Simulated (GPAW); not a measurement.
GPAW 25.7.0, DFT, PBE, plane waves, PAW datasets of gpaw-data 1.0.1: rutile TiO2 (Ti4O8), 12 atoms. Basis and mesh were picked for this test and aren't claimed converged.

```python
from ase import Atoms
from ase.parallel import parprint
from gpaw import GPAW

atoms = Atoms(
    'Ti4O8',
    cell=
    [[9.1880000, 0.0000000, 0.0000000],
     [0.0000000, 4.5940000, 0.0000000],
     [0.0000000, 0.0000000, 2.9590000]],
    scaled_positions=
    [[0.0000000, 0.0000000, 0.0000000],
     [0.2500000, 0.5000000, 0.5000000],
     [0.5000000, 0.0000000, 0.0000000],
     [0.7500000, 0.5000000, 0.5000000],
     [0.1525000, 0.3050000, 0.0000000],
     [0.3475000, 0.6950000, 0.0000000],
     [0.0975000, 0.8050000, 0.5000000],
     [0.4025000, 0.1950000, 0.5000000],
     [0.6525000, 0.3050000, 0.0000000],
     [0.8475000, 0.6950000, 0.0000000],
     [0.5975000, 0.8050000, 0.5000000],
     [0.9025000, 0.1950000, 0.5000000]],
    pbc=True)
atoms.calc = GPAW(
    mode={'name': 'pw', 'ecut': 500},
    xc='PBE',
    kpts={'size': [4, 6, 6], 'gamma': True},
    occupations={'name': 'fermi-dirac', 'width': 0.001},
    convergence={'density': 1e-05},
    maxiter=150,
    parallel={'kpt': 48, 'band': 1, 'domain': 1, 'sl_auto': False, 'augment_grids': True},
    txt='-')
parprint('free energy', atoms.get_potential_energy(force_consistent=True))
parprint('forces', atoms.get_forces().tolist())
```

The program reports k-points after symmetry: 56, bands: 62, electrons: 96, plane waves: 3212, coarse grid: 48*24*16, symmetry operations: 4.

Machine: one whole node, AMD EPYC (Zen 5), 96 cores on 1 socket, no SMT, 12 L3 cache groups; 94 cores' worth of CPU time may be used.

Times are wall-clock medians of two to five runs, from launch to exit, with nothing else on the machine. Processes are pinned to neighbouring cores unless said otherwise. Build: conda-forge: Open MPI, OpenMP, OpenBLAS, FFTW, ScaLAPACK, ELPA. Other compilers and libraries give other times. Scratch files lie in a memory file system.

Started as
```bash
OMP_NUM_THREADS=1 mpirun -np 48 gpaw python run.py
```
(48 ranks, parallel.kpt = 48, parallel.band = 1, parallel.domain = 1) it takes 19 s and 41 SCF iterations.

Question: Predict the time once the run is changed to parallel.kpt = 1, parallel.band = 6, parallel.domain = 8.

Answer: About 34 s (2 runs within 17 %): 1.8× as long. The largest move is in the band solver (Davidson, Orthonormalize): 4.4 s to 26 s. Dense diagonalisation (diagonalize) goes from 0.25 s to 11 s, about half of that rise. What the program resolved moves too: domains from 1 x 1 x 1 to 4 x 2 x 1. SCF iterations go from 41 to 37. Change in the result: energy 0.018 meV/atom, forces (largest component) 1.4 meV/Å. The energy change is below the noise: repeats of the same run differ by about 6 meV per cell.
